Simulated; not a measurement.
Start of a relaxation of a one-dimensional NaCl body, 16 atoms a period, form 2:

```
CELL_PARAMETERS angstrom
     25.00000     0.00000     0.00000
      0.00000    14.00000     0.00000
      0.00000     0.00000     3.99000
ATOMIC_POSITIONS crystal
  Na 0.22070 0.39929 0.00000
  Cl 0.30050 0.39929 0.50000
  Cl 0.22070 0.60071 0.00000
  Na 0.30050 0.60071 0.50000
  Na 0.38030 0.39929 0.00000
  Cl 0.46010 0.39929 0.50000
  Cl 0.38030 0.60071 0.00000
  Na 0.46010 0.60071 0.50000
  Na 0.53990 0.39929 0.00000
  Cl 0.61970 0.39929 0.50000
  Cl 0.53990 0.60071 0.00000
  Na 0.61970 0.60071 0.50000
  Na 0.69950 0.39929 0.00000
  Cl 0.77930 0.39929 0.50000
  Cl 0.69950 0.60071 0.00000
  Na 0.77930 0.60071 0.50000
```

Level of theory: PBE (plane waves to 420 eV, PAW). Mesh 1×1×8. No spin polarisation. Periodic along z alone, with about 11 Å of vacuum beside it. A hypothetical model. On relaxing, bonds broke or formed, so the name tells the start alone. Fermi–Dirac width 0.02 eV. Atoms and the period are free.

### Question
What does it relax into, and how much energy is released?

### Answer
The free energy falls by 0.763 eV a period.

```
CELL_PARAMETERS angstrom
     25.00000     0.00000     0.00000
      0.00000    14.00000     0.00000
      0.00000     0.00000     4.01219
ATOMIC_POSITIONS crystal
  Na 0.24211 0.42230 0.00000
  Cl 0.30526 0.37393 0.50000
  Cl 0.22956 0.60235 0.00000
  Na 0.30006 0.61470 0.50000
  Na 0.38499 0.40175 0.00000
  Cl 0.46201 0.39262 0.50000
  Cl 0.38201 0.60148 0.00000
  Na 0.45945 0.59415 0.50000
  Na 0.54055 0.40585 0.00000
  Cl 0.61799 0.39852 0.50000
  Cl 0.53799 0.60738 0.00000
  Na 0.61501 0.59825 0.50000
  Na 0.69994 0.38530 0.00000
  Cl 0.77044 0.39765 0.50000
  Cl 0.69474 0.62607 0.00000
  Na 0.75789 0.57770 0.50000
```
